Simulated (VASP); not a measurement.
# InP: band gap against strain

InP (zinc blende, F-43m, 24.741 Å³/atom and stress up to 0.01 GPa in the relaxed cell, cube axes along x, y and z) under an engineering shear γ in the xy plane. LDA in VASP (plane waves, PAW), 480 eV, 10×10×10 Γ-centred mesh, Gaussian smearing 0.05 eV; ions are relaxed, or left where forces stay under 0.02 eV/Å, within the symmetry of each cell. Gaps are the smallest on the run's k-mesh, which can miss an edge that lies off it, without spin-orbit coupling; in all rows the valence edge lies at Γ and the conduction edge at Γ.

Here s stands for strain and Eg for gap.

```
strain (%)  gap (eV)
----------  --------
0.00           0.604
0.50           0.586
1.00           0.568
1.50           0.549
3.00               ?
```

Problem. Fit Eg against s with a straight line, and predict the withheld value at s = 3.00.

Solution. Means: s 0.75000, Eg 0.5767. About the means, the sum of products is -0.045750 and the sum of squares of s is 1.2500; the slope is their ratio. Least squares gives Eg = 0.6042 - 0.03660·s. Residuals (row less fit): -0.0002, 0.0001, 0.0004, -0.0003; standard error 0.0004 (degrees of freedom: 2). Over these rows the gap moves by -3.66 ± 0.03 eV per unit strain. At the withheld row, Eg = 0.6042 - 0.03660 × 3.0 = 0.4944 eV. The calculation gives 0.484 eV, 0.0104 eV below the prediction (8.7 % of the range of Eg in the table). The row lies outside the fitted rows, so this is an extrapolation. The scatter of the fitted rows lies at the last printed digit.

A polynomial of degree 2 through the 6 other runs of the series gives 0.485 there, so most of the miss is curvature that the fit leaves out. Spin-orbit coupling is left out, which can shift this property for InP. Rows are the converged runs of the series near zero and its far end, less any whose ions stayed unrelaxed beside relaxed ones; series whose fitted rows scatter by over a few per cent of the range, as at a crossing or softening among them, aren't shown in this form. Most that stay on the fit to the last digits aren't either.
